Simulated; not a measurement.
Start of a relaxation of (SiC)7/(GaN)7 zinc blende (110) superlattice on SiC (GaN held in this type, which need not be the stable form):

```
CELL_PARAMETERS angstrom
      3.09705     0.00000     0.00000
      0.00000     4.37979     0.00000
      0.00000     0.00000    22.39461
ATOMIC_POSITIONS crystal
  Si 0.00000 0.00000 0.00000
  C  0.50000 0.25000 0.00000
  Si 0.50000 0.50000 0.06915
  C  0.00000 0.75000 0.06915
  Si 0.00000 0.00000 0.13829
  C  0.50000 0.25000 0.13829
  Si 0.50000 0.50000 0.20744
  C  0.00000 0.75000 0.20744
  Si 0.00000 0.00000 0.27659
  C  0.50000 0.25000 0.27659
  Si 0.50000 0.50000 0.34574
  C  0.00000 0.75000 0.34574
  Si 0.00000 0.00000 0.41488
  C  0.50000 0.25000 0.41488
  Ga 0.50000 0.50000 0.48631
  N  0.00000 0.75000 0.48631
  Ga 0.00000 0.00000 0.56002
  N  0.50000 0.25000 0.56002
  Ga 0.50000 0.50000 0.63373
  N  0.00000 0.75000 0.63373
  Ga 0.00000 0.00000 0.70744
  N  0.50000 0.25000 0.70744
  Ga 0.50000 0.50000 0.78115
  N  0.00000 0.75000 0.78115
  Ga 0.00000 0.00000 0.85486
  N  0.50000 0.25000 0.85486
  Ga 0.50000 0.50000 0.92857
  N  0.00000 0.75000 0.92857
```

The numbers are results of PBE (plane waves to 420 eV, PAW), not measurements. No spin–orbit coupling. Its k-point mesh 8×6×1, Fermi–Dirac width 0.01 eV.

Held fixed: cell quantities a, b, angles; free forces relaxed under 0.02 eV/Å.

Problem. What does it relax into, and how much energy is released?

Solution. The energy falls by 0.638 eV, and the end has space group Pmm2, which the start had and the run cannot lower.

```
CELL_PARAMETERS angstrom
      3.09705     0.00000     0.00000
      0.00000     4.37979     0.00000
      0.00000     0.00000    22.30355
ATOMIC_POSITIONS crystal
  Si 0.00000 0.98960 0.99957
  C  0.50000 0.22666 0.00105
  Si 0.50000 0.48037 0.06894
  C  0.00000 0.72976 0.06782
  Si 0.00000 0.98075 0.13784
  C  0.50000 0.23064 0.13825
  Si 0.50000 0.47999 0.20744
  C  0.00000 0.73019 0.20744
  Si 0.00000 0.98075 0.27704
  C  0.50000 0.23064 0.27664
  Si 0.50000 0.48037 0.34594
  C  0.00000 0.72976 0.34706
  Si 0.00000 0.98960 0.41531
  C  0.50000 0.22666 0.41384
  Ga 0.50000 0.50088 0.48494
  N  0.00000 0.77647 0.48442
  Ga 0.00000 0.01532 0.55955
  N  0.50000 0.27648 0.56053
  Ga 0.50000 0.51561 0.63382
  N  0.00000 0.77633 0.63342
  Ga 0.00000 0.01588 0.70744
  N  0.50000 0.27624 0.70744
  Ga 0.50000 0.51561 0.78107
  N  0.00000 0.77633 0.78146
  Ga 0.00000 0.01532 0.85533
  N  0.50000 0.27648 0.85436
  Ga 0.50000 0.50088 0.92994
  N  0.00000 0.77647 0.93047
```
